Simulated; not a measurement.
Results of PBEsol (plane waves, PAW) for LiBeSb (P6₃mc, No. 186, 6 atoms in the cell; start mp-9575).

Run with plane-wave cutoff 500 eV, 12×12×6 k mesh (along the axes of the cell as run), Fermi–Dirac smearing 0.05 eV, scalar-relativistic PAW data made under PBE.

Cell (relaxed at this level):

Space group P6₃mc (No. 186); a = 4.1304 Å, b = 4.1304 Å, c = 6.6930 Å, α = 90.00°, β = 90.00°, γ = 120.00°

```json
[
 {"atom": "Li", "site": "2a", "symmetry": "3m.", "x": "0.0000", "y": "0.0000", "z": "0.1545"},
 {"atom": "Be", "site": "2b", "symmetry": "3m.", "x": "0.3333", "y": "0.6667", "z": "0.0059"},
 {"atom": "Sb", "site": "2b", "symmetry": "3m.", "x": "0.3333", "y": "0.6667", "z": "0.3896"}
]
```

Predict the band gap.


- band gap = 0.81 eV (on the SCF k mesh)

Note: the relaxation could not lower the start's symmetry, so the cell can be a saddle point above a distorted one.

Spin–orbit coupling is not included; with these elements it can move the gap by several tenths of an eV or more.

The computed numbers hold no vibrational or temperature effects.

A start named mp-… is a Materials Project structure, which need not be a measured phase.
